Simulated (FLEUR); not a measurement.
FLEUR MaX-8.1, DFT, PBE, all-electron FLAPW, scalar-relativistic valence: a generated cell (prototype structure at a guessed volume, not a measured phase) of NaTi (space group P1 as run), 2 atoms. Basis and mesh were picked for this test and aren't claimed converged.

```yaml
cell: 3.71, 3.71, 3.71 Å; 90, 90, 90°
task: ground state
k mesh: 4×4×4
jspins: 1
itmax: 100
minDistance: 0.0001 me/bohr^3
fermiSmearingEnergy: 0.004 Hartree
k-points after symmetry: 36
basis_functions: 284
bands: 17
symmetry_operations: 1
Kmax (1/bohr): 3.6
```

Settings of this run: imix = pPulay, alpha = 0.05, maxIterBroyd = 15, precondParam = 0; 4 ranks.

```tsv
iteration	distance (me/bohr^3)
1	3.91909591
2	3.70494986
3	3.51495316
4	3.34291247
5	3.18384968
6	3.03518786
7	2.89516385
8	2.76261013
9	2.63674246
10	2.51700548
11	2.40287225
12	2.29409087
13	2.19028213
14	2.09123378
…	…
19	0.01736045
20	0.01563827
21	0.01428319
22	0.01322569
23	0.01240449
24	0.01170436
25	0.01108903
26	0.01053518
…	…
30	0.00870113
31	0.00830853
32	0.00793612
33	0.00021949
34	0.00017028
35	0.00013460
36	0.00010923
37	0.00009124
```

It converged after 37 iterations.

### Question
Which change of one setting makes this cycle converge in far fewer steps?

### Answer
Several could match; the one computed here: imix = Anderson (default) (15 iterations) or imix = Pulay (15 iterations) or imix = rPulay (15 iterations), all else kept. The other changes of this size gave: imix = aPulay (20). With more settings changed, the fewest of all runs of this system: imix = Anderson (default), alpha = 0.5 (9). The first change moves the result by: energy 0.0043 meV/atom. Counts are of single runs.
